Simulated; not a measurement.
Consider the energy change from cell B to cell A (net 4 Ga taken out and 4 In added, other atoms rearranged, in a slab cell with ten atoms a plane). Reaction: cell B + 2 In2O (gas) → cell A + 2 Ga2O (gas). A negative value means that the right-hand side lies lower.

Cell A: a slab of composition In4Ga20O36 built on Ga2O3 (C2/m) (010), 60 atoms, oblique cell of 12.45 × 5.88 Å (71.1 Å²), symmetry P2 within 0.02 Å, 8.9 Å thick under 15 Å of vacuum, in-plane vectors held at the crystal's; planes from bottom to top: Ga4O6 × 5 | In4O4 | O2, its two faces unlike (dipole correction applied); foreign atoms: two times In bound to 4 O at 2.03–2.27 Å; two times In bound to 4 O at 2.01–2.25 Å; spin state with PBE: run without spin, k-point mesh 2×4×1.
```yaml
crystal:
  lattice:
    - [12.45417, 0.00000, 0.00000]
    - [-1.39228, 5.71033, 0.00000]
    - [0.00000, 0.00000, 23.93083]
  atoms:
    - { symbol: Ga, position: [0.34508, 0.69469, 0.39237] }
    - { symbol: Ga, position: [0.15346, 0.32360, 0.34373] }
    - { symbol: Ga, position: [0.37625, 0.18036, 0.34478] }
    - { symbol: Ga, position: [0.08023, 0.79012, 0.38891] }
    - { symbol: Ga, position: [0.84654, 0.67640, 0.34373] }
    - { symbol: Ga, position: [0.65492, 0.30531, 0.39237] }
    - { symbol: Ga, position: [0.91977, 0.20988, 0.38891] }
    - { symbol: Ga, position: [0.62375, 0.81964, 0.34478] }
    - { symbol: O, position: [0.99155, 0.74216, 0.32675] }
    - { symbol: O, position: [0.49184, 0.26593, 0.39588] }
    - { symbol: O, position: [0.30728, 0.41164, 0.32832] }
    - { symbol: O, position: [0.17537, 0.57712, 0.39831] }
    - { symbol: O, position: [0.16915, 0.09561, 0.39893] }
    - { symbol: O, position: [0.33880, 0.88073, 0.32930] }
    - { symbol: O, position: [0.50816, 0.73407, 0.39588] }
    - { symbol: O, position: [0.00845, 0.25784, 0.32675] }
    - { symbol: O, position: [0.82463, 0.42288, 0.39831] }
    - { symbol: O, position: [0.69272, 0.58836, 0.32832] }
    - { symbol: O, position: [0.66120, 0.11927, 0.32930] }
    - { symbol: O, position: [0.83085, 0.90439, 0.39893] }
    - { symbol: Ga, position: [0.34042, 0.69612, 0.52550] }
    - { symbol: Ga, position: [0.16188, 0.31182, 0.46279] }
    - { symbol: Ga, position: [0.41697, 0.21301, 0.46515] }
    - { symbol: Ga, position: [0.09109, 0.78676, 0.51955] }
    - { symbol: Ga, position: [0.83812, 0.68818, 0.46279] }
    - { symbol: Ga, position: [0.65958, 0.30388, 0.52550] }
    - { symbol: Ga, position: [0.90891, 0.21324, 0.51955] }
    - { symbol: Ga, position: [0.58303, 0.78699, 0.46515] }
    - { symbol: O, position: [0.00042, 0.74218, 0.45699] }
    - { symbol: O, position: [0.49872, 0.26659, 0.53097] }
    - { symbol: O, position: [0.32855, 0.43602, 0.46121] }
    - { symbol: O, position: [0.17628, 0.56052, 0.52432] }
    - { symbol: O, position: [0.16336, 0.10146, 0.52503] }
    - { symbol: O, position: [0.34766, 0.89552, 0.46036] }
    - { symbol: O, position: [0.50128, 0.73341, 0.53097] }
    - { symbol: O, position: [0.99958, 0.25782, 0.45699] }
    - { symbol: O, position: [0.82372, 0.43948, 0.52432] }
    - { symbol: O, position: [0.67145, 0.56398, 0.46121] }
    - { symbol: O, position: [0.65234, 0.10448, 0.46036] }
    - { symbol: O, position: [0.83664, 0.89854, 0.52503] }
    - { symbol: In, position: [0.34954, 0.71923, 0.66026] }
    - { symbol: Ga, position: [0.14851, 0.29510, 0.58824] }
    - { symbol: Ga, position: [0.40977, 0.21730, 0.59670] }
    - { symbol: In, position: [0.07576, 0.82148, 0.66364] }
    - { symbol: Ga, position: [0.85149, 0.70490, 0.58824] }
    - { symbol: In, position: [0.65046, 0.28077, 0.66026] }
    - { symbol: In, position: [0.92424, 0.17852, 0.66364] }
    - { symbol: Ga, position: [0.59023, 0.78270, 0.59670] }
    - { symbol: O, position: [0.00922, 0.73055, 0.58336] }
    - { symbol: O, position: [0.48398, 0.24114, 0.66304] }
    - { symbol: O, position: [0.31038, 0.42369, 0.59705] }
    - { symbol: O, position: [0.19969, 0.69886, 0.69674] }
    - { symbol: O, position: [0.10573, 0.18898, 0.66466] }
    - { symbol: O, position: [0.32716, 0.90897, 0.58625] }
    - { symbol: O, position: [0.51602, 0.75886, 0.66304] }
    - { symbol: O, position: [0.99078, 0.26945, 0.58336] }
    - { symbol: O, position: [0.80031, 0.30114, 0.69674] }
    - { symbol: O, position: [0.68962, 0.57631, 0.59705] }
    - { symbol: O, position: [0.67284, 0.09103, 0.58625] }
    - { symbol: O, position: [0.89427, 0.81102, 0.66466] }
```

Cell B: a slab of Ga2O3 (C2/m) cut along (010), 60 atoms, oblique cell of 12.45 × 5.88 Å (71.1 Å²), symmetry P2/c within 0.02 Å, 8.0 Å thick under 16 Å of vacuum, in-plane vectors held at the crystal's; planes from bottom to top: Ga4O6 × 6; no foreign atoms; two Ga on each face are bound to only 3 O, at 1.75–1.86 Å; spin state with PBE: run without spin, k-point mesh 2×4×1.
```
CELL_PARAMETERS angstrom
     12.45417     0.00000     0.00000
     -1.39228     5.71033     0.00000
      0.00000     0.00000    23.70825
ATOMIC_POSITIONS crystal
  Ga 0.34248 0.69638 0.39452
  Ga 0.15153 0.32182 0.35134
  Ga 0.37857 0.18442 0.34806
  Ga 0.08034 0.79098 0.39703
  Ga 0.84847 0.67818 0.35134
  Ga 0.65752 0.30362 0.39452
  Ga 0.91966 0.20902 0.39703
  Ga 0.62143 0.81558 0.34806
  O  0.99308 0.74410 0.33385
  O  0.49356 0.26766 0.39977
  O  0.30591 0.41304 0.33447
  O  0.17533 0.58063 0.40399
  O  0.16713 0.09729 0.40747
  O  0.33900 0.88635 0.33121
  O  0.50644 0.73234 0.39977
  O  0.00692 0.25590 0.33385
  O  0.82467 0.41937 0.40399
  O  0.69409 0.58696 0.33447
  O  0.66100 0.11365 0.33121
  O  0.83287 0.90271 0.40747
  Ga 0.33958 0.69153 0.52689
  Ga 0.16042 0.30847 0.47311
  Ga 0.41562 0.21238 0.46916
  Ga 0.08438 0.78762 0.53084
  Ga 0.83958 0.69153 0.47311
  Ga 0.66042 0.30847 0.52689
  Ga 0.91562 0.21238 0.53084
  Ga 0.58438 0.78762 0.46916
  O  0.99983 0.73969 0.46607
  O  0.50017 0.26031 0.53393
  O  0.32563 0.43248 0.46724
  O  0.17437 0.56752 0.53276
  O  0.15526 0.10332 0.53691
  O  0.34474 0.89668 0.46309
  O  0.49983 0.73969 0.53393
  O  0.00017 0.26031 0.46607
  O  0.82563 0.43248 0.53276
  O  0.67437 0.56752 0.46724
  O  0.65526 0.10332 0.46309
  O  0.84474 0.89668 0.53691
  Ga 0.34847 0.67818 0.64866
  Ga 0.15752 0.30362 0.60548
  Ga 0.41966 0.20902 0.60297
  Ga 0.12143 0.81558 0.65194
  Ga 0.84248 0.69638 0.60548
  Ga 0.65153 0.32182 0.64866
  Ga 0.87857 0.18442 0.65194
  Ga 0.58034 0.79098 0.60297
  O  0.00644 0.73234 0.60023
  O  0.50692 0.25590 0.66615
  O  0.32467 0.41937 0.59601
  O  0.19409 0.58696 0.66553
  O  0.16100 0.11365 0.66879
  O  0.33287 0.90271 0.59253
  O  0.49308 0.74410 0.66615
  O  0.99356 0.26766 0.60023
  O  0.80591 0.41304 0.66553
  O  0.67533 0.58063 0.59601
  O  0.66713 0.09729 0.59253
  O  0.83900 0.88635 0.66879
```

Reference: an isolated Ga2O molecule (singlet) in a box of 14 × 11 × 13 Å.
```xyz
3

O      0.0000     0.0000    -0.0011
Ga     1.8209     0.0000     0.0006
Ga    -1.8209     0.0000     0.0006
```

Reference: an isolated In2O molecule (singlet) in a box of 15 × 11 × 13 Å.
```xyz
3

O      0.0000     0.0000    -0.0035
In     2.0273     0.0000     0.0018
In    -2.0273     0.0000     0.0018
```

Computed with an electronic-structure code (plane waves, PAW), the program's default PAW set, cutoff 420 eV, 500 eV for r2SCAN. The structures are at rest with PBE, within the held lattices; other levels are single points on them. HSE06 runs on coarser k-point meshes, mended by the PBE difference between the two meshes. Neutral cells; Fermi-Dirac smearing of at most 0.05 eV in the solids, energies taken to zero width. The lattices are those relaxed with PBE or held as stated, so at other levels the solids can be strained, which adds to the spread. Larger cells are relaxed from a start prepared with the learned potential CHGNet, on a coarser mesh till forces fall under 0.03 eV/Å, which some starts already meet. A dispersion term (D3(BJ), or D4 for r2SCAN) was computed beside these levels and is taken off wherever the name lacks it. Nuclei at rest; no vibrational terms. Cells are local rest points, mostly with their start's symmetry. The runs are scalar-relativistic, without spin-orbit coupling. Values are for these cell sizes. Cell A has symmetry P2 within 0.02 Å and got no random move, so less symmetric positions, which may lie lower, weren't tried. Cell B has symmetry P2/c within 0.02 Å and got no random move, so less symmetric positions, which may lie lower, weren't tried.

Problem. What value does PBE give?

Solution. 2.79 eV, for cell B + 2 In2O (gas) → cell A + 2 Ga2O (gas).

Problem. How does the value move with the functional?

Solution. 
| Functional | value (eV) | less PBE |
|---|---|---|
| r2SCAN | 3.11 | 0.32 |
| HSE06 | 3.42 | 0.63 |

The levels shown span 0.63 eV, from PBE (2.79) to HSE06 (3.42).

The program is a first-principles code.
